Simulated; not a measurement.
Migration barriers: interstitial Cu in MgS (Fm-3m), charge state +1

System: interstitial Cu in MgS (Fm-3m) (charge state +1). The numbers are results of PBE, PAW (plane waves to 420 eV), not measurements.

64-site cell at the relaxed PBE lattice, the Γ point alone, smearing 0.01 eV, spin-restricted, no finite-size correction. Energies are static. The charge state is imposed; whether it is stable for some Fermi level was not computed. Sites that were not tried may lie lower.

Barriers: single points on a 2×2×2 k-point mesh shifted by half a step at the bands' geometries.

| Route | Start site over the lowest site run (eV) | Hop (Å) | Forward barrier (eV) | Backward barrier (eV) | Neighbours at the start | Neighbours at the saddle | Saddle order | Forward, on the band's own sampling (eV) |
|---|---|---|---|---|---|---|---|---|
| a direct jump of one Cu atom | 0.00 | 2.61 | 1.14 | 1.14 | 4 Mg at 2.57; 4 S at 2.30 Å | 2 Mg at 2.42; 2 S at 2.10 Å | first order | 1.11 |

Paths come from CI-NEB runs.  

The whole set of runs took around 0.9 core-hours (rough).
